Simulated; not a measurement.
A bare Mo wire along [110], 9 atoms a period, off equilibrium:

```yaml
crystal:
  lattice:
    - [15.50000, 0.00000, 0.00000]
    - [0.00000, 14.50000, 0.00000]
    - [0.00000, 0.00000, 4.46891]
  atoms:
    - { symbol: Mo, position: [0.35584, 0.39103, 0.00000] }
    - { symbol: Mo, position: [0.35584, 0.50000, 0.50000] }
    - { symbol: Mo, position: [0.35584, 0.60897, 0.00000] }
    - { symbol: Mo, position: [0.50000, 0.39103, 0.50000] }
    - { symbol: Mo, position: [0.50000, 0.50000, 0.00000] }
    - { symbol: Mo, position: [0.50000, 0.60897, 0.50000] }
    - { symbol: Mo, position: [0.64416, 0.39103, 0.00000] }
    - { symbol: Mo, position: [0.64416, 0.50000, 0.50000] }
    - { symbol: Mo, position: [0.64416, 0.60897, 0.00000] }
```

The numbers are results of PBE (plane waves to 420 eV, PAW), not measurements. Mesh 1×1×14. No spin polarisation, so a magnetic state wasn't tested. Periodic along z alone, with about 11 Å of vacuum beside it. An idealised model, cut from the bulk lattice. Values not marked SOC lack spin–orbit coupling. Fermi–Dirac width 0.05 eV.

Q: What forces act on the atoms (eV/Å, in the order given)?

A: 
```tsv
atom	Fx	Fy	Fz
Mo1	1.883	2.551	0.000
Mo2	1.250	0.000	0.000
Mo3	1.883	-2.551	0.000
Mo4	0.000	2.240	0.000
Mo5	0.000	0.000	0.000
Mo6	0.000	-2.240	0.000
Mo7	-1.883	2.551	0.000
Mo8	-1.250	0.000	0.000
Mo9	-1.883	-2.551	0.000
```
